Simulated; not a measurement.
**SnS2, element substitutions**

Consider SnS2 in a hypothetical rutile structure (space group P4_2/mnm, No. 136; a = 6.070 Å, c = 3.788 Å); real SnS2 is layered.

Each row replaces one element on all its sites; cell and atoms are relaxed.

Calculations: PBEsol (PAW; 420 eV plane waves; without spin-orbit coupling).

| case | c/a ratio | lattice parameter a |
|---|---|---|
| base | 0.624 | 6.070 Å |
| Sn → C | 0.399 | 6.466 Å |
| Sn → Ir | 0.696 | 5.296 Å |
| S → Se | 0.623 | 6.416 Å |

Swap products start from the parent's structure and symmetry; they can be hypothetical, and stability was not tested. With C the cell keeps its space group but leaves the rutile structure: each C ends with four S neighbours at 1.87 Å, in chains along c, instead of rutile's six. Real CS2 is molecular.
